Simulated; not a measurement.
Response to strain in ZnSiP2

Base system: ZnSiP₂ in the chalcopyrite structure (space group I-42d, No. 122).

```xyz
8
Lattice="-2.6532 2.6532 5.1899 2.6532 -2.6532 5.1899 2.6532 2.6532 -5.1899" Properties=species:S:1:pos:R:3 pbc="T T T"
Zn     0.0000     0.0000     0.0000
Zn     0.0000     2.6532     2.5949
Si     0.0000     0.0000     5.1899
Si     2.6532     0.0000     2.5949
P      1.2580     1.3266     6.4874
P      1.3266    -1.2580     3.8924
P      1.3952     1.3266     1.2975
P      1.3266     3.9112    -1.2975
```

Cartesian axes are those of the cell as printed.

Strains are applied to the cell and any free atomic positions relax.

Calculations: LDA, scalar-relativistic without spin-orbit coupling.

Notes on the quantities. energy relative to the base: free energy F.

```json
[
 {"variant": "base", "band gap": "1.11 eV", "energy relative to the base": "0 meV/atom", "hole mass": "0.17 mₑ along c, 0.36 mₑ across (at Γ)"},
 {"variant": "uniaxial strain ε_zz = −3.00 %", "band gap": "0.81 eV", "energy relative to the base": "+7.9 meV/atom", "hole mass": "0.18 mₑ along z, 0.34 mₑ across (at Γ)"},
 {"variant": "uniaxial strain ε_zz = −2.25 %", "band gap": "0.89 eV", "energy relative to the base": "+4.4 meV/atom", "hole mass": "0.18 mₑ along z, 0.34 mₑ across (at Γ)"},
 {"variant": "uniaxial strain ε_zz = −1.50 %", "band gap": "0.97 eV", "energy relative to the base": "+2.0 meV/atom", "hole mass": "0.18 mₑ along z, 0.34 mₑ across (at Γ)"},
 {"variant": "uniaxial strain ε_zz = −0.75 %", "band gap": "1.04 eV", "energy relative to the base": "+0.5 meV/atom", "hole mass": "0.17 mₑ along z, 0.35 mₑ across (at Γ)"}
]
```

Masses are band curvatures over ±0.01 Å⁻¹ around the edge. Stability against distortions was not tested.
